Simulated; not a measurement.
Consider ZnS in the wurtzite structure (space group P6_3mc, No. 186; a = 3.845 Å, c = 6.305 Å). Axes: x lies along a and z along c of the hexagonal cell.

All numbers come from PBE (PAW; 420 eV plane waves; no spin-orbit coupling).

Before the change:

| Property | Value |
|---|---|
| Electron mass | 0.16 mₑ along c, 0.18 mₑ across (at Γ) |
| Valence-band top at Γ | 0.00, 0.00, -0.07 eV |
| Band gap | 2.08 eV |

The change: a pure shear with ε_xz = ε_zx = 0.0133; the atoms relax in the strained cell.

Task: How does this affect the electron mass, valence-band top at Γ and band gap?

Result: The electron mass becomes 0.16 mₑ along z, 0.18 mₑ across (at Γ) (base: 0.16 mₑ along c, 0.18 mₑ across (at Γ)); the valence-band top at Γ (three highest levels, from the VBM) changes from 0.00, 0.00, -0.07 eV to 0.00, -0.03, -0.13 eV; the band gap drops by 0.03 eV, from 2.08 eV to 2.05 eV.

Effective masses come from finite differences of ±0.01 Å⁻¹. Whether these cells are dynamically stable was not tested.
